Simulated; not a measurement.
```yaml
crystal:
  lattice:
    - [0.01494, 5.31780, 5.31698]
    - [-0.02151, -5.38110, 5.37985]
    - [5.60814, -5.33079, 0.02795]
  atoms:
    - { symbol: La, position: [0.26713, 0.99506, 0.01508] }
    - { symbol: La, position: [0.77217, 0.47244, 0.02800] }
    - { symbol: La, position: [0.23438, 0.50819, 0.98187] }
    - { symbol: La, position: [0.73599, 0.03657, 0.96688] }
    - { symbol: Hf, position: [0.76261, 0.99746, 0.46965] }
    - { symbol: Hf, position: [0.26226, 0.47976, 0.47321] }
    - { symbol: Hf, position: [0.74962, 0.50944, 0.53154] }
    - { symbol: Hf, position: [0.23135, 0.02357, 0.52601] }
    - { symbol: F, position: [0.41153, 0.96999, 0.40915] }
    - { symbol: O, position: [0.94429, 0.48741, 0.42044] }
    - { symbol: F, position: [0.23532, 0.69383, 0.57563] }
    - { symbol: O, position: [0.72697, 0.15307, 0.60528] }
    - { symbol: O, position: [0.53153, 0.26881, 0.12030] }
    - { symbol: F, position: [0.03670, 0.76816, 0.11777] }
    - { symbol: O, position: [0.01504, 0.28109, 0.89280] }
    - { symbol: F, position: [0.52135, 0.78784, 0.86773] }
    - { symbol: O, position: [0.83215, 0.67535, 0.71145] }
    - { symbol: O, position: [0.34779, 0.16053, 0.71813] }
    - { symbol: O, position: [0.92290, 0.09059, 0.28606] }
    - { symbol: O, position: [0.41352, 0.58979, 0.28384] }
    - { symbol: O, position: [0.10609, 0.90059, 0.72668] }
    - { symbol: O, position: [0.58369, 0.41105, 0.72298] }
    - { symbol: O, position: [0.64946, 0.84841, 0.26980] }
    - { symbol: O, position: [0.15815, 0.34300, 0.27972] }
```

All values below come from r2SCAN (plane waves to 500 eV, PAW). Spin–orbit coupling is left out. Its k-point mesh 4×4×4, Fermi–Dirac width 0.01 eV.

Q: Give the composition and order of this alloy cell, and its volume and bond lengths.

A: A 24-atom cell of (Hf,La)(O,F)O started in the polar orthorhombic (Pca2_1) structure, site fractions Hf 0.500, La 0.500, O 0.500, F 0.500, short-range order 0.00 among the nearest mixed sites of the first mixed sublattice (0 is the random value, a negative one favours unlike neighbours; here the cations are nonetheless ordered, in alternating layers of La and Hf along the third lattice vector), space group P1 at the end.
- volume per atom: 13.41 Å³
- La–O bonds (within 1.22 times the sum of covalent radii): 2.545 Å on average, from 2.290 to 3.272 (26)
- Hf–O bonds (within 1.22 times the sum of covalent radii): 2.139 Å on average, from 2.001 to 2.508 (22)
- F–La bonds (within 1.22 times the sum of covalent radii): 2.703 Å on average, from 2.386 to 3.158 (8)
- F–Hf bonds (within 1.22 times the sum of covalent radii): 2.246 Å on average, from 2.089 to 2.477 (6)
